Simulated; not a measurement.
Functionals compared on the (110) surface of Ti3AlC in its 1x1 cell (cut with top plane 2 Ti, bottom plane 2 Ti), outermost plane spacing 1.48 Å in the ideal cut (one of several cuts of this face), with 2 Ti a cell over the bulk's ratio, in the program (plane waves, PAW). The structure was relaxed with PBE; the other rows are single points on it. Cutoff 420 eV.

Model: 22-atom slab, C4Al4Ti14, 11.8 Å thick at the start, 9x7x1 mesh, Fermi-Dirac 0.1 eV, dipole correction, all atoms relaxed; symmetry of the start imposed; no spin, no spin-orbit, no U. These notes are the PBE run's.

| functional | work function of the top face (eV) | rough cost of the single point |
|---|---|---|
| PBE | 3.36 | – |
| LDA | [?] | about 3 core-minutes (a rough figure) |
| PBEsol | 3.41 | very roughly 3 core-minutes |
| RPBE | 3.21 | roughly 3 core-minutes |

Task: What belongs in the gaps?

Result: 
- LDA, work function of the top face (eV): 3.59

The program is a code for electronic structure.
